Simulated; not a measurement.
Worked example: self-consistent single point of I (P1, 4 atoms in the cell) in the unnamed code

Method: PBE (plane waves, PAW; the unnamed code).

Input as run:

Unnamed-code input:
```yaml
# I
crystal:
  lattice:
    - [2.39500000, -3.63500000, 0.00000000]
    - [2.39500000, 3.63500000, 0.00000000]
    - [0.00000000, 0.00000000, 9.79000000]
  atoms:
    - { symbol: I, position: [0.84368300, 0.83762300, 0.87780800] }
    - { symbol: I, position: [0.65733100, 0.65732200, 0.38489600] }
    - { symbol: I, position: [0.34996000, 0.34965200, 0.60890400] }
    - { symbol: I, position: [0.14902700, 0.15540200, 0.12839200] }
basis:
  ecutwfc: 30.9 Ry
kpoints:
  mp_grid:
    grid: [6, 6, 3]
hamiltonian:
  xc: pbe
  pseudopotentials:
    kind: paw
scf:
  occupations:
    method: fermi_dirac
    width: 0.0015 Ry
output:
  forces: true
  eigenvalues: true
  stress: true
```

Log, with long lists cut:

```
Pseudopotentials: kind: paw
Pseudopotential: I, paw, valence charge 17
Crystal: 4 atoms, lattice volume = 170.460 Å³
Basis set: ecut = 420.4159175005146 eV, 3337 PW (Γ), exchange–correlation on 60×60×144 points (8 copies of the dense FFT grid, shifted against one another)
Bands: 41, of which v1, the nominal top of the filled ones, is band 34 counted from 1 (33 counted from 0)
Symmetry: 1 space group operations
Space group: P1 (ITA 1), of the structure as read, at distance tolerance 5.5e-5 Å
k-points: 56 of 108 (time reversal used)
Initial density: superposition of atomic densities (neutral atoms: chi_scale 0, normalization atom), corrected by the library's trained network
Initial wavefunctions: pseudopotential atomic-orbital guess
Eigensolver: davidson
Functional: x = pbe(κ = 0.804, μ = 0.2195149727645171), c = pbe(β = 0.06672455060314922)
SCF iter   1: F=—  HF=-30051.397504 eV  |F-HF|=—  |Δ(HF+E_count)|=         —  Δρ=1.35e-3  dr2=3.59e-3  ethr=1.77e-3  ⟨swp⟩=9.5  Hψ=11233  notcnv=0  defer=1
all-band conjugate gradients solve this SCF's bands
preconditioner: auto → Resta (q_TF=auto, 2.341 Å⁻¹)
SCF iter   2: F=—  HF=-30051.398049 eV  |F-HF|=—  |Δ(HF+E_count)|=   5.44e-4  Δρ=7.35e-4  dr2=9.58e-4  ethr=5.28e-6  ⟨swp⟩=2.9  Hψ=5077  notcnv=0  defer=112
SCF iter   3: F=—  HF=-30051.398206 eV  |F-HF|=—  |Δ(HF+E_count)|=   1.58e-4  Δρ=3.49e-4  dr2=1.86e-4  ethr=1.41e-6  ⟨swp⟩=2.1  Hψ=2907  notcnv=0  defer=112
SCF iter   4: F=—  HF=-30051.398340 eV  |F-HF|=—  |Δ(HF+E_count)|=   1.34e-4  Δρ=8.53e-5  dr2=1.46e-5  ethr=2.73e-7  ⟨swp⟩=2.0  Hψ=2968  notcnv=0  defer=112
SCF iter   5: F=—  HF=-30051.398339 eV  |F-HF|=—  |Δ(HF+E_count)|=   1.33e-6  Δρ=3.63e-5  dr2=4.46e-6  ethr=2.15e-8  ⟨swp⟩=2.0  Hψ=3752  notcnv=0  defer=112
SCF iter   6: F=—  HF=-30051.398341 eV  |F-HF|=—  |Δ(HF+E_count)|=   1.59e-6  Δρ=1.36e-5  dr2=8.82e-7  ethr=6.56e-9  ⟨swp⟩=2.0  Hψ=2744  notcnv=0  defer=112
SCF iter   7: F=—  HF=-30051.398341 eV  |F-HF|=—  |Δ(HF+E_count)|=   1.36e-7  Δρ=5.37e-6  dr2=1.78e-7  ethr=1.30e-9  ⟨swp⟩=2.7  Hψ=3792  notcnv=0  defer=112
SCF iter   8: F=-30051.398341 eV  HF=-30051.398341 eV  |F-HF|=4.26e-9  |Δ(HF+E_count)|=   3.38e-9  Δρ=1.70e-6  dr2=6.56e-9  ethr=1.47e-10  ⟨swp⟩=12.5  Hψ=9985  notcnv=0
SCF 1 converged in 8 iterations: F = -30051.398341 eV  dr2 = 6.56e-9
SCF converged after 8 iterations
Free energy (F): -30051.398341 eV
Harris-Foulkes:  -30051.398341 eV  (|F-HF|=4.26e-9)
Internal energy: -30051.398341 eV  (E = F + TS)
E sigma→0 (E₀):  -30051.398341 eV
Fermi energy:    5.308481 eV
--- Per-component energies (eV) ---
  E_band       = -1591.400775
  E_kinetic    = 753.310800
  E_local      = -8181.808581  (includes V_loc(G=0)·N_el)
  E_nonlocal   = -367.498489
  E_hartree    = 4186.138617
  E_xc         = -510.813605
  E_vxc        = -512.138798  (∫ρ·V_xc dr)
  E_paw        = -19258.934745  (= ΣΔE_a)
  E_vpaw       = -1655.543081  (= ΣTr[D̂ρ^β])
  E_aug_tail   = -0.000048  (compensation charges beyond the density's cutoff)
  E_ewald      = -6671.792289
  E_smearing   = -0.000000  (= −TS)
  E_closure    = -0.000000  (closes the sum)
  Σ components = -30051.398341   (vs F -30051.398341, Δ=0.00e0)
--- Forces (eV/Å), atoms counted from 1 ---
  atom   1  I      0.20620190     0.02938836     0.34750116
  atom   2  I      0.64196334     0.01059008    -1.15972774
  atom   3  I     -0.63442324    -0.00888457     1.24605465
  atom   4  I     -0.21374315    -0.03109387    -0.43382776
  max |Σ_I F_I| component: 1.14e-6 eV/Å
--- Stress (GPa, compression-positive) ---
        0.643056      -0.012243      -2.194821
       -0.012243       1.310379      -0.017716
       -2.194821      -0.017716       0.992931
  P = ⅓ Tr σ = 0.9821 GPa (9.821 kbar)
  The stress holds the Pulay correction. Without it, at fixed plane waves, as pw.x and ABINIT print it: P = 0.9657 GPa
--- Band table (eV; the first three rows and the last of 56) ---
  k-point 0: bands = ["-40.2463", "-40.1370", "-40.0898", "-40.0654", "-40.0458", "-39.9773", "-39.8794", "-39.8014", "-39.7928", "-39.7886", "-39.7740", "-39.7385", "-39.7186", "-39.7145", "-39.7019", "-39.6500", "-39.4706", "-39.4674", "-39.3681", [...]
  k-point 1: bands = ["-40.2463", "-40.1370", "-40.0898", "-40.0654", "-40.0458", "-39.9773", "-39.8794", "-39.8014", "-39.7928", "-39.7886", "-39.7740", "-39.7385", "-39.7185", "-39.7145", "-39.7019", "-39.6500", "-39.4706", "-39.4674", "-39.3681", [...]
  k-point 2: bands = ["-40.2462", "-40.1370", "-40.0898", "-40.0654", "-40.0458", "-39.9773", "-39.8794", "-39.8014", "-39.7928", "-39.7886", "-39.7740", "-39.7385", "-39.7185", "-39.7145", "-39.7018", "-39.6500", "-39.4706", "-39.4674", "-39.3681", [...]
  k-point 55: bands = ["-40.2462", "-40.1370", "-40.0897", "-40.0653", "-40.0458", "-39.9772", "-39.8794", "-39.8014", "-39.7925", "-39.7886", "-39.7739", "-39.7385", "-39.7183", "-39.7145", "-39.7018", "-39.6499", "-39.4703", "-39.4674", [...]
```

The run converged in 8 iterations.

The starting cell has typed, rounded lattice constants, without a prior relaxation at this level. Its atoms were displaced at random from the sites of space group no. 64. Spin-orbit coupling is off. Forces in this geometry exceed 1 eV/Å. The unnamed code's pressure includes its estimate of the finite-basis (Pulay) stress.
